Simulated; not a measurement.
# How the smallest direct gap on the k points sampled of BaFI (P4/nmm, No. 129) moves with the method

No measured value is used here.

```
level (code)                   value (eV)
-----------------------------  ----------
LDA                         3.79
PBE                         3.97
PBE+SOC                     3.63
PBEsol                      3.85
PBEsol+SOC                  3.50
r²SCAN                      4.44
B3LYP (VWN-RPA form)        5.44
HSE06+SOC                   4.60
PBE0                        5.67
r²SCAN0                     5.95
r²SCANh                     5.04
G0W0@PBEsol                 5.98
```

Computed values are for a static lattice. Spin–orbit coupling is included only where a level's name says +SOC; with heavier elements it mostly lowers gaps and can invert bands.  Values are at the measured cell. Cutoffs and k meshes differ between the levels. The program's density-functional and Hartree–Fock values are scalar-relativistic unless marked +SOC, with PAW data made under PBE.

The program is a first-principles code.
